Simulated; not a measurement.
**ZrB2 (1 1 0) on silicon (0 0 1) (film strained to the substrate, faces as cut)**

A periodic stack without vacuum, ZrB2 (1 1 0) on silicon (0 0 1) (film strained to the substrate, faces as cut): substrate slab Si48, film Zr18B36, surface cells [[0, -1], [4, 1]] and [[0, -1], [3, -1]], film strained by -0.4 and +2.9 %, faces Si/Si and BZr/BZr as cut (like faces can put a slab off its formula).

The start was prepared with a machine-learned potential, and the result is one local minimum, with the in-plane cell held and forces under 0.04 eV/Å; the film can end far from its bulk form. The silicon slab is thin and its two interfaces differ, so the one pair of barriers describes this stack as a whole, not either interface alone.

The numbers are results of PBE (plane waves to 420 eV, PAW), not measurements. Scalar-relativistic, without spin–orbit coupling; the runs are not spin-polarised; PBE gaps are too small against experiment. Its k-point mesh 5×3×1, Fermi–Dirac width 0.05 eV.

| Quantity | Result |
|---|---|
| interface area | 59.9 Å² |
| period | 26.27 Å |
| gaps between the outermost planes at the two interfaces | 0.73 and 1.77 Å |
| Si–Zr contacts across the interfaces within 1.22 times the sum of covalent radii | 19, mean 2.92 Å |
| B–Si contacts across the interfaces within 1.22 times the sum of covalent radii | 12, mean 2.14 Å |
| hole barrier (PBE) | 0.11 eV |
| electron barrier (PBE) | 0.50 eV |

```xyz
102
Lattice="5.4705 0.0011 -0.0380 5.4674 10.9333 -0.4739 0.9276 -0.8396 26.3169" Properties=species:S:1:pos:R:3 pbc="T T T"
Si    10.2973    10.3510     1.8331
Si     2.0921     2.0334     2.0672
Si     4.8141     4.8681     1.7848
Si     7.5517     7.7248     1.8031
Si     1.1524     0.1090     0.9603
Si     3.6808     3.0141     0.6846
Si     5.9455     6.6200     0.5348
Si     8.4874     9.5517     0.5283
Si     7.5822    10.4554     4.4885
Si     4.8736     2.3135     4.8101
Si     7.5700     4.9837     4.5665
Si     4.8093     7.6624     4.5935
Si     3.4907     0.8761     3.5896
Si     6.1832     3.5540     3.2467
Si     3.4717     6.3019     3.1576
Si     6.1813     8.9989     3.2517
Si    10.3434    10.5655     7.1527
Si     2.1476     2.3847     7.5440
Si     4.8467     5.0968     7.4060
Si     7.5717     7.8052     7.2810
Si     0.7669     0.9665     6.2544
Si     3.4720     3.7109     6.0828
Si     6.2170     6.3692     5.9608
Si     8.9492     9.1195     5.8790
Si     7.6486    10.6689     9.8924
Si     4.9142     2.4888    10.2645
Si     7.5788     5.2054    10.1405
Si     4.8371     7.9368    10.0142
Si     3.5333     1.0640     8.9514
Si     6.2294     3.7938     8.8097
Si     3.4796     6.5022     8.7320
Si     6.2394     9.2446     8.6106
Si    10.5054    10.7388    12.5976
Si     2.3008     2.4550    13.0556
Si     4.8296     5.3285    12.8685
Si     7.5167     8.1394    12.7319
Si     0.8424     1.1636    11.6862
Si     3.4918     3.8742    11.5747
Si     6.2048     6.6477    11.4419
Si     9.0164     9.3666    11.3355
Si     9.7899     9.0012    15.0083
Si     5.3461     2.3505    15.6514
Si     7.2669     5.6075    15.2518
Si     5.6985     7.1962    16.0797
Si     3.6672     1.0465    14.5436
Si     6.2418     3.8906    14.1311
Si     3.4722     6.8645    14.1493
Si     6.5170     9.6914    14.2645
Zr     2.8637    -0.1774    17.1240
Zr     8.4150     3.6096    17.1593
Zr     8.4790     7.2291    17.0643
B      6.4961     1.7645    17.2987
B      6.6138     5.4450    17.2960
B      6.5720     8.9592    17.1310
B      4.7549     1.8058    17.4691
B      4.8611     5.5318    17.2691
B     10.2747     9.0346    17.0776
Zr     5.6803    -0.0230    18.8684
Zr     5.7018     3.6880    18.7595
Zr     5.7211     7.3099    18.7750
B      3.8138     1.8268    18.8658
B      9.3627     5.5020    18.7199
B      9.3236     9.1087    18.5685
B      7.5041     1.8326    18.7771
B      7.5692     5.4942    18.7484
B      7.5330     9.0974    18.5930
Zr     2.9588     0.0723    20.5079
Zr     8.4443     3.7190    20.3319
Zr     8.4581     7.3662    20.2654
B      6.5981     1.8908    20.3950
B      6.6364     5.5325    20.3374
B      6.6219     9.1981    20.1962
B      4.7832     1.8923    20.4425
B      4.8058     5.5394    20.3477
B     10.2621     9.2026    20.1576
Zr     5.7162     0.1447    22.0984
Zr     5.7192     3.7767    21.9525
Zr     5.7223     7.4277    21.8630
B      3.8881     1.9536    22.0231
B      9.3764     5.5903    21.8669
B      9.3609     9.2616    21.7405
B      7.5328     1.9572    21.9732
B      7.5512     5.5965    21.8921
B      7.5426     9.2682    21.7596
Zr     3.0053     0.2165    23.7385
Zr     8.4653     3.8384    23.5242
Zr     8.4537     7.4889    23.4402
B      6.6153     2.0272    23.5793
B      6.6420     5.6406    23.4796
B      6.6250     9.3400    23.3529
B      4.8181     2.0372    23.6087
B      4.8479     5.6509    23.4823
B     10.3020     9.3143    23.3268
Zr     5.7606     0.3207    25.2743
Zr     5.7433     3.9007    25.1541
Zr     5.7217     7.5105    24.9915
B      3.8439     2.1117    25.0990
B      9.3595     5.7125    24.8895
B      9.3571     9.3126    24.8220
B      7.5865     2.0837    25.0251
B      7.6367     5.6817    24.9526
B      7.5908     9.4595    24.8305
```
